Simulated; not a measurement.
# Hop of interstitial Cu in BeS (F-43m), charge state +1

Defect migration in BeS (F-43m): interstitial Cu, charge state +1. Computed with PBE, PAW (plane waves to 420 eV).

Cell of 64 host sites held at the relaxed PBE lattice; a 2×2×2 k-point mesh shifted by half a step; Fermi-Dirac width 0.01 eV, spin-restricted; finite-size errors left in. No zero-point or tunnelling terms. The charge state is imposed; whether it is stable for some Fermi level was not computed. Sites that were not tried may lie lower.

```json
[
 {"Route": "Cu moves alone to another site", "Start site over the lowest site run (eV)": "0.01", "Hop (Å)": "2.11", "Forward barrier (eV)": "0.28", "Backward barrier (eV)": "0.30", "Neighbours at the start": "4 Be at 2.25; 6 S at 2.48 Å", "Neighbours at the saddle": "Be at 2.22, 2 Be at 2.23; 3 S at 2.16 Å", "Saddle order": "inconclusive, on a symmetry element"},
 {"Route": "Cu moves alone to another site", "Start site over the lowest site run (eV)": "0.01", "Hop (Å)": "2.11", "Forward barrier (eV)": "0.28", "Backward barrier (eV)": "0.30", "Neighbours at the start": "4 Be at 2.25; 6 S at 2.48 Å", "Neighbours at the saddle": "3 Be at 2.23; 3 S at 2.16 Å", "Saddle order": "inconclusive, on a symmetry element"}
]
```

Both rows are the same hop by the symmetry of the host, from a site surrounded by four Be to a neighbouring one surrounded by four S, run in two directions. They aren't competing mechanisms, and their small differences are numerical. Paths come from CI-NEB runs.  A band can be held on a symmetry element, so unchecked saddle points there may be too high.

The whole set of runs took around 2.5 core-hours (rough).
